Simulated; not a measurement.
This concerns the formation energy of the neutral As_Si + V_Si in Si (diamond, Fd-3m). Reaction: As (R-3m) + 62 Si (diamond) → cell A.

Cell A: a supercell of 64 sites of Si (diamond, Fd-3m) with one empty Si site amid 3 Si and the As; As on a Si site (3 Si at 2.42 Å); the closest two of these centres are 2.1 Å apart; an odd number of electrons; spin state with PBE: no moments, k-point mesh 2×2×2.
```
CELL_PARAMETERS angstrom
     10.84289     0.00000     0.00000
      0.00000    10.84289     0.00000
      0.00000     0.00000    10.84289
ATOMIC_POSITIONS crystal
  Si 0.13208 0.37426 0.13161
  Si 0.00337 0.00231 0.25109
  Si 0.13208 0.13161 0.37426
  Si 0.00337 0.25109 0.00231
  Si 0.25034 0.00093 0.00093
  Si 0.37675 0.12625 0.12625
  Si 0.27040 0.25995 0.25995
  Si 0.12441 0.38006 0.62559
  Si 0.99916 0.00204 0.75084
  Si 0.12632 0.12664 0.87484
  Si 0.00232 0.25213 0.49957
  Si 0.37501 0.37499 0.87514
  Si 0.25005 0.00107 0.49995
  Si 0.37574 0.13161 0.61792
  Si 0.25043 0.25213 0.74768
  Si 0.12632 0.87484 0.12664
  Si 0.00232 0.49957 0.25213
  Si 0.12441 0.62559 0.38006
  Si 0.99916 0.75084 0.00204
  Si 0.37501 0.87514 0.37499
  Si 0.25005 0.49995 0.00107
  Si 0.37574 0.61792 0.13161
  Si 0.25043 0.74768 0.25213
  Si 0.12415 0.87726 0.62585
  Si 0.99847 0.50230 0.75153
  Si 0.12415 0.62585 0.87726
  Si 0.99847 0.75153 0.50230
  Si 0.37541 0.87552 0.87552
  As 0.26230 0.48770 0.48770
  Si 0.36994 0.62559 0.62559
  Si 0.24770 0.75153 0.75153
  Si 0.62375 0.37325 0.12625
  Si 0.50122 0.99841 0.24878
  Si 0.62375 0.12625 0.37325
  Si 0.50122 0.24878 0.99841
  Si 0.87486 0.37499 0.37499
  Si 0.75006 0.99994 0.99994
  Si 0.87744 0.12455 0.12455
  Si 0.75159 0.24878 0.24878
  Si 0.61839 0.37426 0.61792
  Si 0.49891 0.00231 0.74663
  Si 0.62545 0.12455 0.87256
  Si 0.49005 0.25995 0.47960
  Si 0.87448 0.37459 0.87552
  Si 0.74907 0.00093 0.49966
  Si 0.87516 0.12664 0.62368
  Si 0.74769 0.25109 0.74663
  Si 0.62545 0.87256 0.12455
  Si 0.49005 0.47960 0.25995
  Si 0.61839 0.61792 0.37426
  Si 0.49891 0.74663 0.00231
  Si 0.87448 0.87552 0.37459
  Si 0.74907 0.49966 0.00093
  Si 0.87516 0.62368 0.12664
  Si 0.74769 0.74663 0.25109
  Si 0.62336 0.87484 0.62368
  Si 0.49787 0.49957 0.74768
  Si 0.62336 0.62368 0.87484
  Si 0.49787 0.74768 0.49957
  Si 0.87476 0.87524 0.87524
  Si 0.74893 0.49995 0.49995
  Si 0.87274 0.62585 0.62585
  Si 0.74796 0.75084 0.75084
```

Reference: As (R-3m), 2 atoms in the cell, k-point mesh 12×12×12 on the run's own vectors. Conventional cell: a = 3.784 Å, b = 3.784 Å, c = 10.104 Å, α = 90.00°, β = 90.00°, γ = 120.00°.

Reference: Si (diamond, Fd-3m), 64 atoms in the cell, the relaxed perfect crystal repeated, atoms not moved again, k-point mesh 2×2×2 on the run's own vectors.

Computed with an electronic-structure code (plane waves, PAW), the program's default PAW set, cutoff 420 eV, 500 eV for r2SCAN. The structures are at rest with PBE+D3(BJ), within the held lattices; other levels are single points on them. Neutral cells; Fermi-Dirac smearing of at most 0.05 eV in the solids, energies taken to zero width. The lattices are those relaxed with PBE+D3(BJ), so at other levels the solids can be strained, which adds to the spread. Larger cells are relaxed from a start prepared with the learned potential CHGNet till forces fall under 0.03 eV/Å, which some starts already meet. A dispersion term (D3(BJ), or D4 for r2SCAN) was computed beside these levels and is taken off wherever the name lacks it. The PAW files were made for PBE and serve at the other functionals too. Space groups of crystals are read within 0.01 Å. No zero-point or thermal terms. Cells are local rest points, mostly with their start's symmetry. No correction for cell size. The state moves with the level: A has a net moment of 0.2 μB with r2SCAN and 0.0 μB with PBE. Mesh and cell size may move defect energies by 0.1 eV or more. Cell A has symmetry R3m within 0.02 Å and got no random move, so less symmetric positions, which may lie lower, weren't tried.

Question: Predict the value from PBE.

Answer: 2.45 eV, for As (R-3m) + 62 Si (diamond) → cell A.

Question: How does the value move with the functional?

Answer: 
| Level | value (eV) | less PBE |
|---|---|---|
| PBE+D3(BJ) | 2.42 | -0.03 |
| r2SCAN | 2.87 | 0.42 |

The levels shown span 0.45 eV, from PBE+D3(BJ) (2.42) to r2SCAN (2.87).

The program is a quantum-chemistry and plane-wave code.
